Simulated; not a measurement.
System: interstitial H in wurtzite ZnO (charge state +1). The step: several atoms move together, H the farthest; the atom moves 1.26 Å along (0.03, 0.38, -0.07) of the unit cell; at the start the H atom sits at a Zn–O bond, bonded to the O atom, and the host atoms around it are pushed off their sites; the moving atom starts with neighbours O at 0.97; Zn at 2.05 Å and ends with O at 0.99; 2 Zn at 2.19 Å. DFT values are from the program (plane-wave PAW, 420 eV unless said) in a cell of 72 host sites, spin-restricted, static, with no finite-size correction. The charge state is imposed; whether it is stable for some Fermi level was not computed. Sites that were not tried may lie lower. The start lies 0.14 eV above the lowest site run (PBE). For the PBE band: the check of the saddle point's order was inconclusive.

```tsv
Level	Forward barrier (eV)	Cost of the band or of the saddle's single point
CHGNet universal potential (has no charge state), its own band	0.04	-
PBE, one k-point at (0.125, 0.250, 0.250), band relaxed	0.08	roughly 50 core-minutes
PBE, a 2×2×2 k-point mesh shifted by half a step along c, same geometries	0.08	around 4 core-minutes (rough)
r2SCAN at 500 eV, one k-point at (0.125, 0.250, 0.250), same geometries	___	about 2.3 core-minutes (a rough figure)
```

**Question.** Complete the blanks.

**Answer.** 
- r2SCAN at 500 eV, one k-point at (0.125, 0.250, 0.250), same geometries, Forward barrier (eV): 0.09

The program is a first-principles code.
